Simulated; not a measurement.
Starting geometry of a relaxation of a model of amorphous Si₂₄O₅₃P₂, as a machine-learned potential (CHGNet) left it. It is a model cell: composition and starting density were chosen by hand, and all elements were melted together.

```yaml
crystal:
  lattice:
    - [10.59258, 0.00000, 0.00000]
    - [0.00000, 10.59258, 0.00000]
    - [0.00000, 0.00000, 10.59258]
  atoms:
    - { symbol: Si, position: [0.22161, 0.08611, 0.55017] }
    - { symbol: Si, position: [0.52224, 0.94059, 0.15421] }
    - { symbol: Si, position: [0.04727, 0.74244, 0.25016] }
    - { symbol: Si, position: [0.97272, 0.20252, 0.97009] }
    - { symbol: Si, position: [0.83577, 0.82224, 0.69821] }
    - { symbol: Si, position: [0.77188, 0.62764, 0.22050] }
    - { symbol: Si, position: [0.73664, 0.67355, 0.93196] }
    - { symbol: Si, position: [0.46007, 0.77200, 0.91057] }
    - { symbol: Si, position: [0.51269, 0.09399, 0.55048] }
    - { symbol: Si, position: [0.10897, 0.43429, 0.88058] }
    - { symbol: Si, position: [0.41736, 0.45344, 0.36981] }
    - { symbol: Si, position: [0.01387, 0.24231, 0.69479] }
    - { symbol: Si, position: [0.32480, 0.13427, 0.09153] }
    - { symbol: Si, position: [0.17265, 0.69524, 0.99547] }
    - { symbol: Si, position: [0.09468, 0.94804, 0.06304] }
    - { symbol: Si, position: [0.64455, 0.43237, 0.84745] }
    - { symbol: Si, position: [0.86587, 0.05875, 0.54959] }
    - { symbol: Si, position: [0.51990, 0.35551, 0.63038] }
    - { symbol: Si, position: [0.65156, 0.35194, 0.21895] }
    - { symbol: Si, position: [0.38694, 0.34064, 0.87984] }
    - { symbol: Si, position: [0.55786, 0.82368, 0.63317] }
    - { symbol: Si, position: [0.66298, 0.09024, 0.33222] }
    - { symbol: Si, position: [0.05453, 0.85936, 0.51419] }
    - { symbol: Si, position: [0.51568, 0.72297, 0.35239] }
    - { symbol: O, position: [0.46313, 0.80471, 0.75712] }
    - { symbol: O, position: [0.03311, 0.88534, 0.19032] }
    - { symbol: O, position: [0.46434, 0.43512, 0.51360] }
    - { symbol: O, position: [0.62091, 0.45126, 0.69696] }
    - { symbol: O, position: [0.90800, 0.20463, 0.58669] }
    - { symbol: O, position: [0.70210, 0.76574, 0.64107] }
    - { symbol: O, position: [0.49461, 0.88440, 0.01174] }
    - { symbol: O, position: [0.09306, 0.76488, 0.39756] }
    - { symbol: O, position: [0.66243, 0.68385, 0.31541] }
    - { symbol: O, position: [0.58366, 0.68082, 0.91848] }
    - { symbol: O, position: [0.96872, 0.78199, 0.62247] }
    - { symbol: O, position: [0.00672, 0.06745, 0.02995] }
    - { symbol: O, position: [0.97185, 0.98123, 0.46845] }
    - { symbol: O, position: [0.14825, 0.67356, 0.15031] }
    - { symbol: O, position: [0.75840, 0.52414, 0.89467] }
    - { symbol: O, position: [0.50194, 0.76668, 0.50037] }
    - { symbol: O, position: [0.95979, 0.17394, 0.82088] }
    - { symbol: O, position: [0.66027, 0.98616, 0.21619] }
    - { symbol: O, position: [0.25864, 0.23462, 0.18895] }
    - { symbol: O, position: [0.50693, 0.43066, 0.92114] }
    - { symbol: O, position: [0.23433, 0.01208, 0.07191] }
    - { symbol: O, position: [0.69774, 0.28575, 0.85747] }
    - { symbol: O, position: [0.83527, 0.97678, 0.67895] }
    - { symbol: O, position: [0.36660, 0.09494, 0.59179] }
    - { symbol: O, position: [0.52154, 0.08666, 0.39682] }
    - { symbol: O, position: [0.44738, 0.07516, 0.15823] }
    - { symbol: O, position: [0.66584, 0.07567, 0.96773] }
    - { symbol: O, position: [0.41731, 0.60361, 0.33677] }
    - { symbol: O, position: [0.09232, 0.58381, 0.92029] }
    - { symbol: O, position: [0.91560, 0.66128, 0.26602] }
    - { symbol: O, position: [0.62159, 0.29102, 0.07887] }
    - { symbol: O, position: [0.32406, 0.70616, 0.95301] }
    - { symbol: O, position: [0.18306, 0.93532, 0.56092] }
    - { symbol: O, position: [0.70908, 0.23351, 0.29694] }
    - { symbol: O, position: [0.05897, 0.30559, 0.30703] }
    - { symbol: O, position: [0.76727, 0.69292, 0.08073] }
    - { symbol: O, position: [0.10820, 0.83257, 0.95998] }
    - { symbol: O, position: [0.57351, 0.97550, 0.62344] }
    - { symbol: O, position: [0.14406, 0.17626, 0.64677] }
    - { symbol: O, position: [0.04761, 0.38916, 0.74183] }
    - { symbol: O, position: [0.41151, 0.31169, 0.73096] }
    - { symbol: O, position: [0.21632, 0.14873, 0.40533] }
    - { symbol: O, position: [0.36393, 0.21275, 0.96414] }
    - { symbol: O, position: [0.82559, 0.76786, 0.84525] }
    - { symbol: O, position: [0.83835, 0.23665, 0.03881] }
    - { symbol: O, position: [0.47017, 0.83184, 0.25316] }
    - { symbol: O, position: [0.27932, 0.38240, 0.36635] }
    - { symbol: O, position: [0.26067, 0.42348, 0.88337] }
    - { symbol: O, position: [0.58680, 0.22399, 0.58870] }
    - { symbol: O, position: [0.05518, 0.33239, 0.98591] }
    - { symbol: O, position: [0.74560, 0.47395, 0.21427] }
    - { symbol: O, position: [0.51183, 0.38682, 0.26979] }
    - { symbol: O, position: [0.75145, 0.05404, 0.45042] }
    - { symbol: P, position: [0.70216, 0.20793, 0.98506] }
    - { symbol: P, position: [0.19203, 0.26945, 0.31801] }
```

These are PBE, scalar-relativistic without spin-orbit coupling (plane waves to 420 eV, PAW) values and carry that method's errors. Sampling: the zone centre alone; Fermi-Dirac width 0.02 eV; no spin polarisation. The cell may change its shape at fixed volume.

Cut-offs for bonds: Si-Si 2.60 Å, Si-O 1.88 Å, Si-P 2.55 Å, O-O 1.58 Å, O-P 2.08 Å, P-P 2.50 Å. Two cations that share two anions don't count as bonded, nor two that share one unless they lie closer than Si-Si 2.38 Å, Si-P 2.33 Å, P-P 2.29 Å.

Task: What does the relaxation do?

Result: The energy falls by 35 meV/atom in 17 steps, and the largest force component goes from 0.26 to 0.013 eV/Å. Self-consistency was reached. Stress components of up to 0.4 GPa stay. Mean coordination at one set of cut-offs (metal atoms count anions alone where O, N, F or Cl are present): Si 4.00 to 4.00, O 1.96 to 1.96, P 4.00 to 4.00. A later run seeded with moments lost them.

Task: Which 6 atoms move most, and how (Å, apart from the cell's own change and a common shift)?

Result: 
```json
[
 {"atom": "O68", "dx": "-0.47", "dy": "0.74", "dz": "0.07"},
 {"atom": "O51", "dx": "-0.27", "dy": "0.34", "dz": "-0.75"},
 {"atom": "O46", "dx": "0.57", "dy": "0.50", "dz": "0.03"},
 {"atom": "O77", "dx": "0.38", "dy": "0.28", "dz": "-0.46"},
 {"atom": "O39", "dx": "-0.09", "dy": "0.62", "dz": "-0.20"},
 {"atom": "O59", "dx": "0.17", "dy": "-0.59", "dz": "0.23"}
]
```
